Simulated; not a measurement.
Cell and atoms of amorphous Si20O44 on fcc Rh (111): Atoms 1 to 48 are the crystal's; the lateral cell is the crystal's, and c was relaxed. No test for moments was run.

```
CELL_PARAMETERS angstrom
      8.12466     0.00000     0.00000
      0.00000     9.38155     0.00000
      0.00000     0.00000    21.77223
ATOMIC_POSITIONS crystal
  Rh 0.99519 0.16439 0.01463
  Rh 0.16304 0.41612 0.01425
  Rh 0.00451 0.66916 0.01752
  Rh 0.17130 0.91316 0.01301
  Rh 0.34293 0.16456 0.01201
  Rh 0.50230 0.40804 0.01143
  Rh 0.34181 0.65646 0.01072
  Rh 0.50294 0.90912 0.00130
  Rh 0.66997 0.16079 0.01592
  Rh 0.83632 0.41169 0.01654
  Rh 0.66958 0.66252 0.01550
  Rh 0.83333 0.91490 0.01655
  Rh 0.17227 0.07930 0.11608
  Rh 0.00403 0.32898 0.11619
  Rh 0.17244 0.58135 0.11214
  Rh 0.00568 0.83104 0.11654
  Rh 0.50328 0.07818 0.11203
  Rh 0.33712 0.33237 0.11349
  Rh 0.50629 0.57879 0.11093
  Rh 0.33974 0.82966 0.11141
  Rh 0.83710 0.07846 0.11462
  Rh 0.66955 0.33026 0.11353
  Rh 0.83636 0.58088 0.11623
  Rh 0.66838 0.83157 0.11520
  Rh 0.00591 0.00154 0.21566
  Rh 0.17460 0.24866 0.21321
  Rh 0.00751 0.50000 0.21345
  Rh 0.17573 0.75002 0.21334
  Rh 0.34280 0.99675 0.21367
  Rh 0.50543 0.24780 0.21484
  Rh 0.33926 0.49941 0.21576
  Rh 0.50645 0.74824 0.21570
  Rh 0.67127 0.99853 0.21618
  Rh 0.83733 0.24961 0.21519
  Rh 0.67338 0.49933 0.21608
  Rh 0.83797 0.74975 0.21599
  Rh 0.00772 0.16965 0.31417
  Rh 0.18025 0.41831 0.31520
  Rh 0.01152 0.66830 0.31203
  Rh 0.17231 0.92018 0.31853
  Rh 0.34290 0.16466 0.31288
  Rh 0.50736 0.41554 0.31359
  Rh 0.33726 0.66758 0.31394
  Rh 0.50585 0.91684 0.31764
  Rh 0.67136 0.16872 0.31434
  Rh 0.83870 0.41909 0.31532
  Rh 0.67283 0.66707 0.31619
  Rh 0.84477 0.91899 0.31527
  Si 0.80186 0.73702 0.55307
  Si 0.77603 0.35140 0.67760
  Si 0.07861 0.95503 0.41960
  Si 0.74841 0.41126 0.53318
  Si 0.97075 0.78684 0.88031
  Si 0.49227 0.48755 0.87616
  Si 0.36334 0.07661 0.61001
  Si 0.87088 0.64823 0.67473
  Si 0.37095 0.35277 0.53807
  Si 0.59111 0.07972 0.71012
  Si 0.05048 0.35143 0.76585
  Si 0.24275 0.09951 0.73729
  Si 0.88083 0.48159 0.87236
  Si 0.05261 0.28391 0.45782
  Si 0.34632 0.78405 0.87586
  Si 0.17296 0.82753 0.53998
  Si 0.31721 0.59048 0.76361
  Si 0.68727 0.83970 0.43501
  Si 0.24014 0.58469 0.62700
  Si 0.91601 0.91535 0.75852
  O  0.30936 0.43299 0.60092
  O  0.40676 0.18870 0.55628
  O  0.19016 0.23248 0.78099
  O  0.63049 0.25133 0.70565
  O  0.14100 0.50575 0.76119
  O  0.02708 0.34383 0.38642
  O  0.45748 0.35321 0.92047
  O  0.87653 0.31530 0.49196
  O  0.75990 0.00421 0.73253
  O  0.76147 0.51615 0.70196
  O  0.04154 0.58854 0.64245
  O  0.44069 0.48419 0.80283
  O  0.95692 0.29944 0.70279
  O  0.16593 0.09190 0.96030
  O  0.25140 0.95685 0.57833
  O  0.95985 0.41935 0.93593
  O  0.55172 0.40929 0.51252
  O  0.87575 0.90990 0.41861
  O  0.25297 0.14750 0.66506
  O  0.08291 0.11180 0.45500
  O  0.81715 0.57381 0.52742
  O  0.47852 0.89182 0.90581
  O  0.26854 0.68832 0.56733
  O  0.97702 0.82011 0.55322
  O  0.54712 0.94691 0.40812
  O  0.89108 0.90037 0.83272
  O  0.21759 0.35939 0.48794
  O  0.68818 0.52662 0.87727
  O  0.53513 0.02044 0.64193
  O  0.97799 0.62681 0.85273
  O  0.67483 0.82765 0.51036
  O  0.91541 0.75689 0.72927
  O  0.33027 0.74390 0.80140
  O  0.38111 0.62271 0.90707
  O  0.68164 0.67811 0.40689
  O  0.74985 0.72794 0.62515
  O  0.15969 0.83553 0.89608
  O  0.86227 0.77522 0.94379
  O  0.18563 0.84776 0.46540
  O  0.34738 0.62342 0.68979
  O  0.91140 0.36125 0.81964
  O  0.43202 0.05164 0.75595
  O  0.76436 0.34848 0.60299
  O  0.09826 0.97971 0.74409
```

The numbers are results of PBE, scalar-relativistic without spin-orbit coupling (plane waves to 420 eV, PAW), not measurements.

The film was packed at random, melted and quenched on the CHGNet potential while the crystal's atoms were held, annealed with the faces free, and all was then relaxed with DFT. O atoms were pushed apart under 1.9 Å during the dynamics, to hinder bonds among them. The hot cell started wider than the set density and was brought back towards it in steps. It is the lowest in DFT energy of 8 quenches. It is a model cell: composition and starting density were chosen by hand. No dispersion term was used.

Neighbours within Rh-Rh 3.12 Å, Rh-Si 2.78 Å, Rh-O 2.50 Å, Si-Si 2.60 Å, Si-O 1.92 Å, O-O 1.58 Å count as bonded. Two cations that share two anions don't count as bonded, nor two that share one unless they lie closer than Rh-Rh 3.04 Å, Rh-Si 2.71 Å, Si-Si 2.38 Å.

Q: Which bonds join crystal and film, and how many per nm² of interface (two interfaces a cell)?

A: Rh-O: 17 (11.2 per nm²), Rh-Si: 1 (0.7 per nm²).

Q: Give the coordination and bond lengths of the film's atoms.

A: 
The mean coordination of Si by anions comes out as 3.95 (1 with 3, 19 with 4); 1 close contacts or bonds to cations besides, the mean coordination of O is 2.18 (38 with 2, 4 with 3, 2 with 4) and the mean Si-O bond is 1.640 Å (spread 0.020 Å, 79 counted). The bond angle at Si comes out as mean 109.5°, spread 4.5° and the bond angle at O comes out as mean 125.6°, spread 26.0°.

Q: How many Si atoms have 0, 1, 2, 3 and 4 or more oxygen neighbours?

A: 3: 1, 4: 19.
